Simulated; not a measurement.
Consider ZrO2 in the fluorite structure (space group Fm-3m, No. 225; a = 5.064 Å).

The other end (x = 1) is HfO$_{2}$ in the fluorite structure (space group Fm-3m, No. 225): 10.69 Å³/atom, gap 3.69 eV; this end may not be an ambient phase.

All numbers come from PBEsol (PAW, no SOC).

Hf replaces a fraction x of Zr; each row is one arrangement (x, atoms in the cell, starting space group or random), fully relaxed.

One change was made to it. Results:

The gap character (in this cell's own zone, which can be folded) amounts to indirect, M → Γ; the band gap increases by 0.17 eV (3.33 eV → 3.50 eV); the volume per atom shrinks by 0.087 Å³, from 10.82 Å³ to 10.74 Å³.

Q: Name the change that was made.
A. x(Hf) = 0.25, 12 atoms, Cmmm
B. x(Hf) = 0.667, 9 atoms, P-3m1
C. x(Hf) = 0.333, 9 atoms, I4/mmm
D. x(Hf) = 0.75, 12 atoms, I4/mmm

A: B, x(Hf) = 0.667, 9 atoms, P-3m1. For comparison, the band gap in the other runs: x(Hf) = 0.25, 12 atoms, Cmmm gives 3.33 eV; x(Hf) = 0.333, 9 atoms, I4/mmm gives 3.36 eV; x(Hf) = 0.75, 12 atoms, I4/mmm gives 3.44 eV.

Each cell is one ordered arrangement of few atoms, which overstates ordering effects compared with a random alloy. Spin-orbit coupling, missing from the scalar runs, can matter with Hf. Stability against distortions was not tested. This is not the structure that ZrO2 has at room temperature and ambient pressure. This is not the structure that HfO2 has at room temperature and ambient pressure. Labels are those of the standard path for the cell's own space group.
